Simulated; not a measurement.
Cells marked so need not be the phases stable at ambient conditions, and some may be hypothetical.

By PBEsol, each system below comes out a metal.

G/A = (e²/h) × open channels of both spins per area, as a mean over 0.1 eV about the Fermi level, without spin-orbit coupling, for the cells as given.

A. TiN (Fm-3m, rock salt, 2 atoms a cell, 9.5 Å³ an atom, -8 GPa at this level), current normal to (001)
B. FePd (P4/mmm, not sure to be the ambient phase, 2 atoms a cell, 13.7 Å³ an atom, -7 GPa at this level), current normal to (001), imposed ferromagnetic order
C. CoPt3 (Pm-3m, Cu3Au type, not sure to be the ambient phase, 4 atoms a cell, 14.5 Å³ an atom, -8 GPa at this level), current normal to (110), imposed ferromagnetic order

### Question
Rank these by ballistic conductance per area (lowest first), as PBEsol gives it.

### Answer
B (0.76 × 10¹⁵ S/m²), A (1.1 × 10¹⁵ S/m²), C (1.4 × 10¹⁵ S/m²)
